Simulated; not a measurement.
## MgTe under a change: isotropic strain −2.82 %

Take MgTe in the wurtzite structure (space group P6_3mc, No. 186; a = 4.6085 Å, c = 7.5007 Å) as the base.

Now apply this change: every lattice vector is shortened by 2.82 %; the atoms relax in the strained cell.

All numbers come from PBE (plane waves to 420 eV, PAW, scalar-relativistic without spin-orbit coupling). k-mesh 8×8×5 (Γ-centred); smearing 0.05 eV (Fermi–Dirac).

| quantity | base | changed | shift |
|---|---|---|---|
| volume per atom | 34.49 Å³ | 31.65 Å³ | -2.84 Å³ |
| space group | P6_3mc (No. 186) | P6_3mc (No. 186) | – |
| shortest interatomic distance | 2.818 Å | 2.738 Å | -0.0795 Å |
| energy relative to the base (free energy F) | 0 meV/atom | +28 meV/atom | +28 meV/atom |
| band gap (an upper bound: an edge found on the path is not a true extremum; both cells) | 2.37 eV | 2.77 eV | +0.40 eV |

Final structure:

```
MgTe
1.0
    4.47850     0.00000     0.00000
   -2.23925     3.87850     0.00000
    0.00000     0.00000     7.28919
Mg Te
2 2
Direct
  0.66667   0.33333   0.00081
  0.33333   0.66667   0.50081
  0.66667   0.33333   0.62439
  0.33333   0.66667   0.12439
```

Spin-orbit coupling, missing from the scalar runs, can matter with Te. Stability against distortions was not tested.

The program is an electronic-structure code.
